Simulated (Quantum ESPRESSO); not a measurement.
# Several settings converged on β-Sn (one atom displaced, which lowers the symmetry to Imma; 2 atoms in the cell)

```
CELL_PARAMETERS angstrom
      2.92374     2.92374     1.59477
     -2.92374     2.92374     1.59477
     -2.92374    -2.92374     1.59477
ATOMIC_POSITIONS crystal
  Sn 0.76568 0.50000 0.26568
  Sn 0.00000 0.00000 0.00000
```

Base method: PBE, SSSP 1.1.2 efficiency (PBE) pseudopotentials (plane waves; Quantum ESPRESSO 7.5).

Base settings: ecutwfc = 40 Ry; ecutrho = 320 Ry; occupations = smearing; smearing = gaussian; degauss = 0.0073499 Ry; potentials = {Sn: Sn_pbe_v1.uspp.F.UPF}; K_POINTS = automatic 5 5 5 0 0 0; conv_thr = 1e-10 Ry.

The count of work is k-points × plane waves × bands × iterations; it is no time. Core times come from one kind of shared machine, to one figure; runs under 30 s give none.

**Shifted k-point meshes**

On Sn (Imma, 2 atoms in the cell): the cell as shown by its formula.

Only quantities that move along the ladder and can be compared are tabulated.

| K_POINTS | free energy less the last step's (meV/atom) | pressure (GPa) | largest difference of a force vector from the last step's (eV/Å) | count of work / last | core time / last (rough) |
|---|---|---|---|---|---|
| automatic 2 2 2 1 1 1 | -722.43 | -2.15 | 0.008 | 0.0030 | – |
| automatic 4 4 4 1 1 1 | 71.65 | 2.34 | 0.009 | 0.013 | – |
| automatic 6 6 6 1 1 1 | 5.15 | 2.08 | 0.019 | 0.034 | 0.08 |
| automatic 8 8 8 1 1 1 | -1.31 | 2.34 | 0.007 | 0.071 | 0.2 |
| automatic 10 10 10 1 1 1 | 0.09 | 2.26 | 0.002 | 0.13 | 0.2 |
| automatic 21 21 21 1 1 1 | 0.00 | 2.24 | 0.000 | 1.0 | 1 |

Coarsest K_POINTS that holds the pressure within 0.2 GPa of the last step, with all finer ones: automatic 4 4 4 1 1 1, at 0.013 of the last step's count of work; the step before is off by 4.4 GPa.

Coarsest K_POINTS that holds the forces within 0.005 eV/Å of the last step, with all finer ones: automatic 10 10 10 1 1 1, at 0.13 of the last step's count of work and about 0.2 of the last step's time; the step before is off by 0.007 eV/Å.

Coarsest K_POINTS that holds the free energy within 0.5 meV/atom of the last step, with all finer ones: automatic 10 10 10 1 1 1, at 0.13 of the last step's count of work and about 0.2 of the last step's time; the step before is off by 1.3 meV/atom.

**The k-point mesh at a smearing width of 0.3 eV**

In this ladder: degauss = 0.02205 Ry.

Only quantities that move along the ladder and can be compared are tabulated.

| K_POINTS | free energy less the last step's (meV/atom) | pressure (GPa) | count of work / last | core time / last (rough) |
|---|---|---|---|---|
| automatic 4 4 4 0 0 0 | 45.84 | 2.13 | 0.018 | – |
| automatic 6 6 6 0 0 0 | 3.92 | 2.37 | 0.046 | – |
| automatic 9 9 9 0 0 0 | 4.50 | 2.29 | 0.12 | 0.3 |
| automatic 13 13 13 0 0 0 | -0.88 | 2.26 | 0.34 | 0.4 |
| automatic 19 19 19 0 0 0 | 0.00 | 2.29 | 1.0 | 1 |

Coarsest K_POINTS that holds the free energy within 5 meV/atom of the last step, with all finer ones: automatic 6 6 6 0 0 0, at 0.046 of the last step's count of work; the step before is off by 46 meV/atom.

Coarsest K_POINTS that holds the pressure within 0.1 GPa of the last step, with all finer ones: automatic 6 6 6 0 0 0, at 0.046 of the last step's count of work; the step before is off by 0.16 GPa.

Two neighbours can agree and both be off: automatic 6 6 6 0 0 0 and automatic 9 9 9 0 0 0 differ by 0.58 meV/atom in the free energy, yet lie 3.92 and 4.50 meV/atom from the last step.

**The SCF threshold**

The mesh stays at the base's, so the ladder's end is converged at best in this setting alone.

Only quantities that move along the ladder and can be compared are tabulated.

| conv_thr | free energy less the last step's (meV/atom) | pressure (GPa) | count of work / last |
|---|---|---|---|
| 0.0073 Ry | 7.00 | 41.66 | 0.27 |
| 7.3e-05 Ry | 0.00 | 2.23 | 0.45 |
| 7.3e-07 Ry | 0.00 | 2.23 | 0.45 |
| 7.3e-09 Ry | 0.00 | 2.67 | 0.73 |
| 1e-10 Ry | 0.00 | 2.69 | 0.82 |
| 7.3e-14 Ry | 0.00 | 2.68 | 1.0 |

Coarsest conv_thr that holds the pressure within 0.1 GPa of the last step, with all finer ones: 7.3e-09 Ry; the step before is off by 0.45 GPa.

Coarsest conv_thr that holds the free energy within 2 meV/atom of the last step, with all finer ones: 7.3e-05 Ry; the step before is off by 7.0 meV/atom.

Two neighbours can agree and both be off: 7.3e-05 Ry and 7.3e-07 Ry differ by 0.00 GPa in the pressure, yet lie about 0.45 GPa from the last step. Their equal counts of work show that both stopped at the same iteration, so their agreement is no sign of convergence.

On the base run: the starting cell has typed, rounded lattice constants, without a prior relaxation at this level. Its lattice was rescaled by up to half a per cent. One atom was moved a little off its site on purpose. Without a gap this mesh is coarse (it stands for a supercell whose shortest vector is 16 Å).
